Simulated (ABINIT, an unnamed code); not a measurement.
An unnamed-code input for a self-consistent single point of a sheet of ZrSe₂ (3 atoms in the cell) (DFT, PBE, plane waves, default PAW files):

Unnamed-code input:
```yaml
# ZrSe2
crystal:
  lattice:
    - [3.73673300, 0.00000000, 0.00000000]
    - [-1.86836700, 3.23610600, 0.00000000]
    - [0.00000000, 0.00000000, 17.09987000]
  atoms:
    - { symbol: Zr, position: [0.00000000, 0.00000000, 0.50000000] }
    - { symbol: Se, position: [0.33333300, 0.66666700, 0.59064000] }
    - { symbol: Se, position: [0.66666700, 0.33333300, 0.40936000] }
kpoints:
  mp_grid:
    grid: [7, 7, 1]
hamiltonian:
  xc: pbe
  pseudopotentials:
    kind: paw
scf:
  occupations:
    method: gaussian
    width: 0.136
output:
  forces: true
  eigenvalues: true
  stress: true
```

### Question
Write the same calculation as an input for ABINIT.

### Answer
This is the input that was run; spellings and numerical settings could be chosen otherwise.

```
# ZrSe2, PseudoDojo nc-sr-05 PBE standard
pp_dirpath "./"
pseudos "Zr.upf, Se.upf"
acell 3*1.0
rprim
         7.0614022925    0.0000003978    0.0000000000
        -3.5307014908    6.1153535728    0.0000000000
         0.0000000000    0.0000000000   32.3140710667
natom 3
ntypat 2
znucl 40 34
typat 1 2 2
xcart
         0.0000000000    0.0000000000   16.1570355334
        -0.0000002297    4.0769025144   19.0859829348
         3.5307010314    2.0384514561   13.2280881319
ecut 43
occopt 7
tsmear 0.00499791
nband 29
kptopt 1
ngkpt 7 7 1
nshiftk 1
shiftk 0 0 0
nstep 100
toldfe 1.0e-09
diemac 20
prtwf 0
prtden 0
prtvol 1
enunit 1
```

Basis, cutoffs, solver keys and any potentials are the target program's own. This input uses DFT, PBE, plane waves, norm-conserving pseudopotentials (PseudoDojo nc-sr-05 PBE standard).

The starting cell was generated: these elements placed on a structure prototype, without a prior relaxation; it need not be a known phase or ordering of this composition. Its lattice was rescaled in the plane by a random factor within 2.5 % of one.
